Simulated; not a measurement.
A periodic model of amorphous Ta18O18N18:

```xyz
54
Lattice="9.0079 0.0000 0.0000 0.0000 9.0079 0.0000 0.0000 0.0000 9.0079" Properties=species:S:1:pos:R:3 pbc="T T T"
Ta     7.1237     7.9066     5.6656
Ta     8.5403     0.0890     8.1589
Ta     4.0130     6.1330     2.1163
Ta     8.2685     2.2953     5.0943
Ta     3.8875     2.9964     0.1787
Ta     2.4035     7.4064     4.3805
Ta     5.3542     2.2313     5.7205
Ta     7.4753     3.4314     8.6148
Ta     5.0467     0.0265     8.9492
Ta     2.8416     0.9628     6.7873
Ta     2.6874     1.0613     2.9482
Ta     2.1429     4.1874     6.4790
Ta     1.1996     4.3562     2.2431
Ta     8.3354     8.6559     2.4837
Ta     3.3659     6.5928     7.9006
Ta     8.7812     6.1473     8.4751
Ta     6.1129     1.8612     2.4065
Ta     6.9739     5.2535     3.9951
O      4.5920     1.7322     3.6007
O      3.5317     2.9400     5.6296
O      5.9501     0.4618     5.3413
O      1.5535     2.5307     2.7829
O      7.0477     5.3193     8.4288
O      5.7769     5.4800     2.5659
O      2.3198     2.7226     7.9370
O      1.7655     6.5498     8.7471
O      6.5720     8.7626     7.7849
O      8.4699     0.6056     5.9411
O      0.4950     4.6564     7.3024
O      8.3743     1.7408     0.1017
O      1.3587     0.3366     7.7735
O      3.8346     4.6903     7.6890
O      1.9657     6.1091     2.8494
O      0.9709     2.9839     5.4098
O      6.2869     6.1524     5.5659
O      8.7812     4.7050     3.6486
N      4.0669     7.4491     3.5669
N      7.1134     2.8295     6.7255
N      0.0247     4.3688     0.8109
N      2.6264     0.3787     4.9447
N      4.6896     1.7015     7.5966
N      7.7896     7.4202     3.8637
N      3.8449     8.3599     7.2730
N      5.9343     3.0727     0.7777
N      6.3273     0.1579     1.5399
N      3.6919     1.2610     1.1181
N      3.1817     4.3408     1.4612
N      7.9027     1.4876     3.2301
N      1.3047     8.7175     2.8542
N      4.4284     7.1322     0.5339
N      6.4934     3.3822     4.3568
N      8.4984     7.2908     6.9399
N      2.4982     6.0539     5.8690
N      8.5923     7.8164     0.6390
```

These are PBE, scalar-relativistic without spin-orbit coupling (plane waves to 420 eV, PAW) values and carry that method's errors.

The cell was made by melting and quenching with the CHGNet potential and then relaxed with DFT. O and N atoms were pushed apart under 1.9 Å during the dynamics, to hinder bonds among them. The hot cell started wider than the set density and was brought back towards it in steps. It is the lowest in DFT energy of 2 quenches. It is a model cell: composition and starting density were chosen by hand, and all elements were melted together. No dispersion term was used. A short ab initio anneal came between quench and relaxation. Its density started from a set value of 8.67 and ended at 8.63 g/cm³. Cooling (nominally 290 K/ps over its main leg) ran many orders faster than in experiment, which tends to leave more defects and strain. A cell of this size samples the disorder only roughly. The volume was free in the relaxation, at fixed shape. Stress components on the final sampling reach 2.0 GPa. On a 2×2×2 Γ-centred mesh force components of up to 0.29 eV/Å stay, since the relaxation ran on the zone centre alone.

Neighbours within Ta-Ta 3.12 Å, Ta-O 2.52 Å, Ta-N 2.62 Å, O-O 1.58 Å, O-N 1.64 Å, N-N 1.70 Å count as bonded. Two cations that share two anions don't count as bonded, nor two that share one unless they lie closer than Ta-Ta 3.04 Å.

Q: Give the coordination numbers, mean bond lengths and angles.

A: 
Mean coordination of Ta by anions: 5.44 (10 with 5, 8 with 6)
Mean coordination of O: 2.39 (11 with 2, 7 with 3)
Mean coordination of N: 3.06 (1 with 2, 15 with 3, 2 with 4)
Mean Ta-N bond: 2.068 Å (spread 0.126 Å, 55 counted)
Mean Ta-O bond: 2.020 Å (spread 0.140 Å, 43 counted)
Bond angle at Ta: mean 104.6°, spread 27.4°
Bond angle at O: mean 122.2°, spread 21.8°
Bond angle at N: mean 115.6°, spread 19.3°

Q: List the pairs of like atoms that count as bonded by the rules above.

A: There are none by these rules.
